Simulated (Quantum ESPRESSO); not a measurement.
Quantum ESPRESSO 7.5 runs on several systems. Levels: (1) DFT, PBE, plane waves, SSSP 1.1.2 efficiency PBE; (2) DFT, PBE, plane waves, PseudoDojo 0.5 standard norm-conserving PBE (local tails restored to the Coulomb form). Common settings: task = scf, occupations = smearing, smearing = mv, degauss = 0.02 Ry, tprnfor = true, tstress = false, diagonalization = david (default), mixing_mode = plain (default), mixing_beta = 0.7 (default), mixing_ndim = 8 (default).

One run each, counts alone.

```csv
no.,system,kind,level,k_points,ecutwfc,ecutrho,conv_thr,-nk,cell edges (Å),k-points computed,bands,electrons,layout,SCF iterations
1,"unreconstructed Si(100) slab of 7 layers, 1x1 (Si7), unrelaxed, 7 atoms","group-14 elements, slab or sheet",(1),4×4×1,45 Ry,360 Ry,7e-09 Ry,2,"3.8×3.8×32.1, vacuum 24",6,18,28,8 ranks,11
2,"rock-salt TiC (Ti8C8), 16 atoms","compound, bulk",(2),3×3×3,84 Ry,336 Ry,1.6e-08 Ry,4,6.1×6.1×6.1,4,77,128,8 ranks,20
3,"CsCl-type NiAl, atoms displaced (Ni4Al4), 8 atoms","metal, long cell",(1),5×5×2,45 Ry,360 Ry,8e-09 Ry,8,2.9×2.9×11.5,26,50,84,8 ranks,26
4,"fcc Al with 3 Cu on Al sites, atoms displaced (Cu3Al5), unrelaxed at the host's lattice constant, 8 atoms","metal, bulk",(2),3×3×3,92 Ry,368 Ry,8e-09 Ry,8,5.7×5.7×5.7,14,43,72,8 ranks,13
5,"Pt(111) slab of 3 layers, 1x1, atoms displaced, unrelaxed, 3 atoms","metal, slab or sheet",(2),6×6×1,84 Ry,336 Ry,3e-09 Ry,8,"2.8×2.8×20.5, vacuum 16",20,32,54,8 ranks,15
6,"graphene sheet, 2x2, atoms displaced (C8), 8 atoms","group-14 elements, slab or sheet",(2),4×4×1,82 Ry,328 Ry,8e-09 Ry,4,"4.9×4.9×10.0, vacuum 10",10,20,32,8 ranks,10
```

Changes, each made alone in every run:
A. mixing_ndim: 8 (default) → 4

Predict, system by system, whether each change lowers, keeps or raises the SCF iterations (bar: a quarter, and three at the least).


- A helps for no system and costs for 3, 5; within the bar: 1, 2, 4, 6.

| no. | before | A (ratio) |
|---|---|---|
| 1 | 11 | 12 (1.1) |
| 2 | 20 | 18 (0.90) |
| 3 | 26 | 67 (2.6) |
| 4 | 13 | 14 (1.1) |
| 5 | 15 | 19 (1.3) |
| 6 | 10 | 9 (0.90) |

Pairs with a ratio agree in their result (bars such as 1.0 meV/atom in energy, 10 meV/Å in forces (largest component)).
